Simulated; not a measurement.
**Response to strain in BaAg2GeS4**

The parent structure is BaAg$_{2}$GeS$_{4}$ (space group I-42m, No. 121).

```
BaAg2GeS4
1.0
   -3.36319     3.36319     4.02520
    3.36319    -3.36319     4.02520
    3.36319     3.36319    -4.02520
Ge Ag S Ba
1 2 4 1
Cartesian
  0.00000   0.00000   4.02520
  0.00000   3.36319   2.01260
  3.36319   0.00000   2.01260
  1.28983   1.28983   2.75322
  1.28983  -1.28983   5.29719
  2.07336   2.07336  -1.27199
 -1.28983   1.28983   5.29719
  0.00000   0.00000   0.00000
```

Cartesian axes are those of the cell as printed.

Strains are applied to the cell and any free atomic positions relax; under biaxial strain the out-of-plane vector relaxes too.

Level of theory: PBEsol, no SOC.

```csv
"biaxial strain, plane normal [001], relaxed out of plane (%)",out-of-plane strain (%)
0,0.00
0.75,?
1.5,-2.16
2.25,-3.08
3,-3.91
```

Fit ε⊥ = −νε + γε² (strains in %) to the rows shown and predict the withheld row.

Least squares on the printed values gives ν = 1.57 (the biaxial Poisson response) and γ = 0.090 (largest residual 0.00 %); this predicts -1.13 %, and the run gives -1.15 %, 0.02 lower.

Whether these cells are dynamically stable was not tested.
